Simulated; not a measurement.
A structure of a diamond-type (001) superlattice of 4 Si and 12 Ge atomic layers, held in plane to the lattice of Si, off equilibrium:

```yaml
crystal:
  lattice:
    - [3.86904, 0.00000, 0.00000]
    - [0.00000, 3.86904, 0.00000]
    - [0.00000, 0.00000, 23.34768]
  atoms:
    - { symbol: Si, position: [0.00000, 0.00000, 0.00000] }
    - { symbol: Si, position: [0.50000, 0.00000, 0.05854] }
    - { symbol: Si, position: [0.50000, 0.50000, 0.11709] }
    - { symbol: Si, position: [0.00000, 0.50000, 0.17563] }
    - { symbol: Ge, position: [0.00000, 0.00000, 0.23681] }
    - { symbol: Ge, position: [0.50000, 0.00000, 0.30063] }
    - { symbol: Ge, position: [0.50000, 0.50000, 0.36445] }
    - { symbol: Ge, position: [0.00000, 0.50000, 0.42827] }
    - { symbol: Ge, position: [0.00000, 0.00000, 0.49209] }
    - { symbol: Ge, position: [0.50000, 0.00000, 0.55590] }
    - { symbol: Ge, position: [0.50000, 0.50000, 0.61972] }
    - { symbol: Ge, position: [0.00000, 0.50000, 0.68354] }
    - { symbol: Ge, position: [0.00000, 0.00000, 0.74736] }
    - { symbol: Ge, position: [0.50000, 0.00000, 0.81118] }
    - { symbol: Ge, position: [0.50000, 0.50000, 0.87500] }
    - { symbol: Ge, position: [0.00000, 0.50000, 0.93882] }
```

The numbers are results of PBE (plane waves to 420 eV, PAW), not measurements. No spin–orbit coupling. Its k-point mesh 8×8×2, Fermi–Dirac width 0.01 eV.

Question: What forces act on the atoms (eV/Å, in the order given), and what is the pressure?

Answer: 
| atom | Fx | Fy | Fz |
|---|---|---|---|
| Si1 | 0.000 | 0.000 | -0.011 |
| Si2 | 0.000 | 0.000 | -0.055 |
| Si3 | 0.000 | 0.000 | 0.055 |
| Si4 | 0.000 | 0.000 | 0.011 |
| Ge5 | 0.000 | 0.000 | -0.054 |
| Ge6 | 0.000 | 0.000 | 0.030 |
| Ge7 | 0.000 | 0.000 | -0.013 |
| Ge8 | 0.000 | 0.000 | -0.005 |
| Ge9 | 0.000 | 0.000 | -0.001 |
| Ge10 | 0.000 | 0.000 | 0.000 |
| Ge11 | 0.000 | 0.000 | 0.000 |
| Ge12 | 0.000 | 0.000 | 0.001 |
| Ge13 | 0.000 | 0.000 | 0.005 |
| Ge14 | 0.000 | 0.000 | 0.013 |
| Ge15 | 0.000 | 0.000 | -0.030 |
| Ge16 | 0.000 | 0.000 | 0.054 |

Pressure: 3.52 GPa.
